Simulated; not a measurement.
Consider a (001) superlattice of 10 layers of BaO and 10 of KF (both in the rock salt type), in-plane lattice that of KF; the cell holds Ba10O10K10F10.

The numbers are results of PBE (plane waves to 420 eV, PAW), not measurements. No spin–orbit coupling; PBE gaps are too small against experiment. Its k-point mesh 6×6×1, Fermi–Dirac width 0.01 eV.

Q: Predict its period and gap.

A: 
| Quantity | Result |
|---|---|
| period | 55.74 Å |
| in-plane lattice vector | 3.833 Å |
| strain of bulk BaO held on this lattice, in plane and along the normal | -2.76 %, then +2.41 % |
| PBE gap of the superlattice over the mesh and listed points off it | 1.97 eV |
| band offsets | not given, since the middle of a layer isn't like its bulk (the averaged potential bends, or planes rumple or pair) |
